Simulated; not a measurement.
```yaml
crystal:
  lattice:
    - [4.42795, 0.00000, 0.00000]
    - [0.00000, 4.42795, 0.00000]
    - [0.00000, 0.00000, 2.88421]
  atoms:
    - { symbol: Ge, position: [0.50000, 0.50000, 0.50000] }
    - { symbol: Ge, position: [0.00000, 0.00000, 0.00000] }
    - { symbol: O, position: [0.69369, 0.69369, 0.00000] }
    - { symbol: O, position: [0.30631, 0.30631, 0.00000] }
    - { symbol: O, position: [0.80631, 0.19369, 0.50000] }
    - { symbol: O, position: [0.19369, 0.80631, 0.50000] }
```

Levels: band masses from the program with PBEsol with spin-orbit coupling, rigid bands; dielectric response from LDA run with an electronic-structure code.

Q: How strongly do carriers couple to polar optical modes here, and what mobility does that allow at 300 K?

A: electrons: mass 0.24 mₑ, α = 0.99, about 710 cm²/(V·s) by the iterated Boltzmann equation for weak coupling (ε∞ 4.3, static ε 13.2, LO 82 meV).

Model: isotropic Fröhlich coupling of one parabolic band to one effective longitudinal optical (LO) phonon, from the dielectric constants and phonon modes at the zone centre, chosen so that α equals the sum over the polar modes. Acoustic, nonpolar, intervalley and impurity scattering are left out, and they lower the mobility further; with several valleys or bands the averaged mass is a rough stand-in. Semilocal functionals tend to overestimate ε∞, which makes α low and the mobility high.
